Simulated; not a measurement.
Take Pt in the fcc (Cu type) structure (space group Fm-3m, No. 225; a = 3.9721 Å; relaxed with 0.1 eV smearing) as the base. Axes: x, y, z lie along the cube axes.

Level of theory: DFT with PBE, PAW potentials and a 420 eV plane-wave cutoff, no spin-orbit coupling.

The change: compressive biaxial strain of 1.00 % in the plane normal to [001], as in epitaxy on a mismatched substrate; the out-of-plane cell vector and the atoms relax.

### Question
How does this affect the in-plane stress, ratio −ε⊥/ε∥ and energy relative to the base?

### Answer
The mean in-plane stress (compression positive) is +2.4 GPa; the ratio −ε⊥/ε∥ is 1.40; the energy increases by 2.3 meV/atom.

Stability against distortions was not tested. The final runs are not spin-polarised.
